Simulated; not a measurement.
# Input and output of a self-consistent single point for InSe (P6_3/mmc, 8 atoms in the cell) (unnamed code)

Method of the run: PBE, PAW files (plane waves; the unnamed code).

The input file:

Unnamed-code input:
```yaml
# InSe
crystal:
  lattice:
    - [3.992421, 0.000000, 0.000000]
    - [-1.996210, 3.457538, 0.000000]
    - [0.000000, 0.000000, 17.215813]
  atoms:
    - { symbol: In, position: [0.333333, 0.666667, 0.330300] }
    - { symbol: In, position: [0.666667, 0.333333, 0.669700] }
    - { symbol: In, position: [0.666667, 0.333333, 0.830300] }
    - { symbol: In, position: [0.333333, 0.666667, 0.169700] }
    - { symbol: Se, position: [0.333333, 0.666667, 0.597320] }
    - { symbol: Se, position: [0.666667, 0.333333, 0.402680] }
    - { symbol: Se, position: [0.666667, 0.333333, 0.097320] }
    - { symbol: Se, position: [0.333333, 0.666667, 0.902680] }
kpoints:
  mp_grid:
    grid: [5, 5, 1]
hamiltonian:
  xc: pbe
  pseudopotentials:
    paw: { folder: ./paw }
    kind: paw
scf:
  occupations:
    method: fermi_dirac
    width: 0.01
output:
  forces: true
  eigenvalues: true
  stress: true
```

The program printed (abridged):

```
WARN the atoms were moved onto the symmetric positions of the space group found under crystal.symmetry.tolerance 1.0e-5 (fractional …
WARN basis.ecutwfc = 420 eV, the default
Pseudopotentials: kind: paw
Pseudopotential: In, paw, valence charge 13
Pseudopotential: Se, paw, valence charge 16
Crystal: 8 atoms, lattice volume = 237.646 Å³
Basis set: ecut = 420 eV, 4665 PW (Γ), exchange–correlation on 54×54×240 points (8 copies of the dense FFT grid, shifted against one another)
Bands: 70, of which v1, the nominal top of the filled ones, is band 58 counted from 1 (57 counted from 0)
Symmetry: 24 space group operations
Space group: P63/mmc (ITA 194), of the structure as read, at distance tolerance 6.2e-5 Å
k-points: 5 of 25
Initial density: superposition of atomic densities (chi_scale 0.1, normalization cell, long waves kept (reshape's long-wave potential 0.73 eV rms))
Initial wavefunctions: pseudopotential atomic-orbital guess
Eigensolver: davidson
Functional: x = pbe(κ = 0.804, μ = 0.2195149727645171), c = pbe(β = 0.06672455060314922)
SCF iter   1: F=—  HF=-44276.999516 eV  |F-HF|=—  |Δ(HF+E_count)|=         —  Δρ=4.84e-2  dr2=2.79e1  ethr=3.10e-3  ⟨swp⟩=6.2  Hψ=1402  notcnv=0  defer=1
all-band conjugate gradients solve this SCF's bands
preconditioner: auto → Resta (q_TF=auto, 2.421 Å⁻¹)
SCF iter   2: F=—  HF=-44272.277076 eV  |F-HF|=—  |Δ(HF+E_count)|=    4.72e0  Δρ=1.92e-2  dr2=9.44e-1  ethr=3.10e-3  ⟨swp⟩=4.6  Hψ=669  notcnv=0  defer=35
SCF iter   3: F=—  HF=-44272.014927 eV  |F-HF|=—  |Δ(HF+E_count)|=   2.62e-1  Δρ=1.14e-2  dr2=2.47e-1  ethr=8.13e-4  ⟨swp⟩=2.2  Hψ=714  notcnv=0  defer=39
SCF iter   4: F=—  HF=-44271.962812 eV  |F-HF|=—  |Δ(HF+E_count)|=   5.21e-2  Δρ=1.78e-3  dr2=1.60e-2  ethr=2.13e-4  ⟨swp⟩=2.8  Hψ=620  notcnv=0  defer=39
SCF iter   5: F=—  HF=-44271.955291 eV  |F-HF|=—  |Δ(HF+E_count)|=   7.52e-3  Δρ=9.46e-4  dr2=2.50e-3  ethr=1.38e-5  ⟨swp⟩=2.8  Hψ=631  notcnv=0  defer=39
SCF iter   6: F=—  HF=-44271.957534 eV  |F-HF|=—  |Δ(HF+E_count)|=   2.24e-3  Δρ=2.53e-4  dr2=3.80e-4  ethr=2.15e-6  ⟨swp⟩=2.2  Hψ=621  notcnv=0  defer=39
SCF iter   7: F=—  HF=-44271.957592 eV  |F-HF|=—  |Δ(HF+E_count)|=   5.77e-5  Δρ=7.46e-5  dr2=3.55e-5  ethr=3.27e-7  ⟨swp⟩=2.0  Hψ=615  notcnv=0  defer=39
SCF iter   8: F=—  HF=-44271.957598 eV  |F-HF|=—  |Δ(HF+E_count)|=   6.28e-6  Δρ=1.87e-5  dr2=1.35e-6  ethr=3.06e-8  ⟨swp⟩=3.0  Hψ=666  notcnv=0  defer=39
SCF iter   9: F=—  HF=-44271.957599 eV  |F-HF|=—  |Δ(HF+E_count)|=   1.12e-6  Δρ=7.60e-6  dr2=2.71e-7  ethr=1.16e-9  ⟨swp⟩=2.0  Hψ=601  notcnv=0  defer=39
SCF iter  10: F=-44271.957599 eV  HF=-44271.957599 eV  |F-HF|=1.22e-8  |Δ(HF+E_count)|=   1.25e-7  Δρ=1.49e-6  dr2=5.97e-9  ethr=8.62e-11  ⟨swp⟩=11.6  Hψ=1847  notcnv=0
SCF 1 converged in 10 iterations: F = -44271.957599 eV  dr2 = 5.97e-9
SCF converged after 10 iterations
Free energy (F): -44271.957599 eV
Harris-Foulkes:  -44271.957599 eV  (|F-HF|=1.22e-8)
Internal energy: -44271.957599 eV  (E = F + TS)
E sigma→0 (E₀):  -44271.957599 eV
Fermi energy:    7.161303 eV
--- Per-component energies (eV) ---
  E_band       = -1866.421436
  E_kinetic    = 1320.045465
  E_local      = -16818.349082  (includes V_loc(G=0)·N_el)
  E_nonlocal   = -109.008350
  E_hartree    = 8161.925453
  E_xc         = -912.733082
  E_vxc        = -719.703225  (∫ρ·V_xc dr)
  E_paw        = -25358.830256  (= ΣΔE_a)
  E_vpaw       = -1863.257347  (= ΣTr[D̂ρ^β])
  E_aug_tail   = -0.000884  (compensation charges beyond the density's cutoff)
  E_ewald      = -10555.006863
  E_smearing   = -0.000000  (= −TS)
  E_closure    = 0.000000  (closes the sum)
  Σ components = -44271.957599   (vs F -44271.957599, Δ=0.00e0)
--- Forces (eV/Å), atoms counted from 1 ---
  atom   1  In     0.00000000    -0.00000000    -0.25306177
  atom   2  In    -0.00000000     0.00000000     0.25306177
  atom   3  In    -0.00000000     0.00000000    -0.25306177
  atom   4  In     0.00000000    -0.00000000     0.25306177
  atom   5  Se     0.00000000    -0.00000000    -0.48265230
  atom   6  Se    -0.00000000     0.00000000     0.48265230
  atom   7  Se    -0.00000000     0.00000000    -0.48265230
  atom   8  Se     0.00000000    -0.00000000     0.48265230
  max |Σ_I F_I| component: 1.11e-16 eV/Å
--- Stress (GPa, compression-positive) ---
        3.754059       0.000000       0.000000
       -0.000000       3.754059       0.000000
        0.000000       0.000000       3.431084
  P = ⅓ Tr σ = 3.6464 GPa (36.464 kbar)
  The stress holds the Pulay correction. Without it, at fixed plane waves, as pw.x and ABINIT print it: P = 3.6281 GPa
--- Band table (eV; the first three rows and the last of 5) ---
  k-point 0: bands = ["-40.5193", "-40.5193", "-40.5193", "-40.5193", "-40.5193", "-40.5193", "-40.5193", "-40.5193", "-40.4868", "-40.4868", "-40.4868", "-40.4868", "-40.4867", "-40.4867", "-40.4867", "-40.4867", "-40.4747", "-40.4747", "-40.4747", [...]
  k-point 1: bands = ["-40.5193", "-40.5193", "-40.5193", "-40.5193", "-40.5192", "-40.5192", "-40.5192", "-40.5192", "-40.4868", "-40.4868", "-40.4868", "-40.4868", "-40.4867", "-40.4867", "-40.4867", "-40.4867", "-40.4747", "-40.4747", "-40.4746", [...]
  k-point 2: bands = ["-40.5193", "-40.5193", "-40.5193", "-40.5193", "-40.5190", "-40.5190", "-40.5190", "-40.5190", "-40.4868", "-40.4868", "-40.4868", "-40.4868", "-40.4868", "-40.4868", "-40.4867", "-40.4867", "-40.4746", "-40.4746", "-40.4745", [...]
  k-point 4: bands = ["-40.5192", "-40.5192", "-40.5192", "-40.5192", "-40.5190", "-40.5190", "-40.5190", "-40.5190", "-40.4868", "-40.4868", "-40.4868", "-40.4868", "-40.4868", "-40.4868", "-40.4867", "-40.4867", "-40.4745", "-40.4745", "-40.4745", [...]
```

The run converged in 10 iterations.

The starting cell comes from a database of computed structures (which also holds hypothetical and non-ambient phases and stackings), without a prior relaxation at this level. Its lattice was rescaled by a random factor within 2.5 % of one. With a pressure of about 4 GPa the cell is away from its equilibrium volume at this level. The unnamed code's pressure includes its estimate of the finite-basis (Pulay) stress.
